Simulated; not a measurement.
Starting structure for a constructed model of the (111)B surface of zinc-blende AlAs, As-terminated, 2x2 As adatom at T4 (bottom of the slab: 3 H on 4 bottom sites).

```yaml
crystal:
  lattice:
    - [8.10148, 0.00000, 0.00000]
    - [-4.05074, 7.01609, 0.00000]
    - [0.00000, 0.00000, 30.50000]
  atoms:
    - { symbol: Al, position: [0.33333, 0.16667, 0.32226] }
    - { symbol: Al, position: [0.83333, 0.16667, 0.32226] }
    - { symbol: Al, position: [0.33333, 0.66667, 0.32226] }
    - { symbol: Al, position: [0.83333, 0.66667, 0.32226] }
    - { symbol: As, position: [0.16667, 0.33333, 0.34937] }
    - { symbol: As, position: [0.66667, 0.33333, 0.34937] }
    - { symbol: As, position: [0.16667, 0.83333, 0.34937] }
    - { symbol: As, position: [0.66667, 0.83333, 0.34937] }
    - { symbol: Al, position: [0.16667, 0.33333, 0.43070] }
    - { symbol: Al, position: [0.66667, 0.33333, 0.43070] }
    - { symbol: Al, position: [0.16667, 0.83333, 0.43070] }
    - { symbol: Al, position: [0.66667, 0.83333, 0.43070] }
    - { symbol: As, position: [0.00000, 0.00000, 0.45781] }
    - { symbol: As, position: [0.50000, 0.00000, 0.45781] }
    - { symbol: As, position: [0.00000, 0.50000, 0.45781] }
    - { symbol: As, position: [0.50000, 0.50000, 0.45781] }
    - { symbol: Al, position: [0.00000, 0.00000, 0.53914] }
    - { symbol: Al, position: [0.50000, 0.00000, 0.53914] }
    - { symbol: Al, position: [0.00000, 0.50000, 0.53914] }
    - { symbol: Al, position: [0.50000, 0.50000, 0.53914] }
    - { symbol: As, position: [0.33333, 0.16667, 0.56625] }
    - { symbol: As, position: [0.83333, 0.16667, 0.56625] }
    - { symbol: As, position: [0.33333, 0.66667, 0.56625] }
    - { symbol: As, position: [0.83333, 0.66667, 0.56625] }
    - { symbol: Al, position: [0.33333, 0.16667, 0.64758] }
    - { symbol: Al, position: [0.83333, 0.16667, 0.64758] }
    - { symbol: Al, position: [0.33333, 0.66667, 0.64758] }
    - { symbol: Al, position: [0.83333, 0.66667, 0.64758] }
    - { symbol: As, position: [0.16667, 0.33333, 0.67469] }
    - { symbol: As, position: [0.66667, 0.33333, 0.67469] }
    - { symbol: As, position: [0.16667, 0.83333, 0.67469] }
    - { symbol: As, position: [0.66667, 0.83333, 0.67469] }
    - { symbol: H, position: [0.33333, 0.16667, 0.27045] }
    - { symbol: H, position: [0.83333, 0.16667, 0.27045] }
    - { symbol: H, position: [0.33333, 0.66667, 0.27045] }
    - { symbol: As, position: [0.33333, 0.16667, 0.72955] }
```

All values below come from PBE (plane waves to 420 eV, PAW).

Model: 36-atom slab, 14.0 Å thick at the start with caps and adatoms, 3x3x1 mesh, Fermi-Dirac 0.025 eV, dipole correction, 8 atoms held, the rest relaxed; held to the start's symmetry, so lower structures may exist; no spin, no spin-orbit, no U. Held atoms (counted from 1): 9, 10, 11, 12, 13, 14, 15, 16.

**Question.** Which atoms move most when this structure relaxes, how far, and what energy is gained?

**Answer.** the energy falls by 1.99 eV. In PBE it is, or lies within 0.01 eV a 1x1 cell of, the lowest of the 2 structures of its composition computed so far; subsurface sites and larger cells were not tried. Moves over a fifth of the largest (Å, atoms counted from 1):

| atom | Δx | Δy | Δz |
|---|---|---|---|
| Al25 | 0.00 | 0.00 | -0.58 |
| Al4 | -0.01 | 0.01 | 0.55 |
| As32 | 0.00 | 0.00 | 0.56 |
| As21 | 0.00 | 0.00 | -0.46 |
| Al26 | 0.00 | -0.21 | 0.20 |
| Al27 | 0.18 | 0.11 | 0.20 |
| Al28 | -0.18 | 0.11 | 0.20 |
| As36 | 0.00 | 0.00 | -0.28 |
| As29 | 0.18 | -0.10 | -0.14 |
| As30 | -0.18 | -0.10 | -0.14 |
| As31 | 0.00 | 0.21 | -0.14 |
| As24 | 0.00 | 0.00 | 0.14 |
| As22 | 0.00 | 0.00 | 0.13 |
| As23 | 0.00 | 0.00 | 0.13 |
| Al2 | 0.05 | 0.03 | -0.10 |
| Al3 | 0.00 | -0.06 | -0.10 |
| H34 | 0.01 | 0.04 | -0.11 |
| H35 | -0.03 | -0.03 | -0.11 |

Path of the relaxation:

```
step  E − E_final (eV)
----  ----------------
1                1.994
2                0.995
3                0.335
4                0.069
5                0.004
6                0.001
7                0.000
8                0.000
```
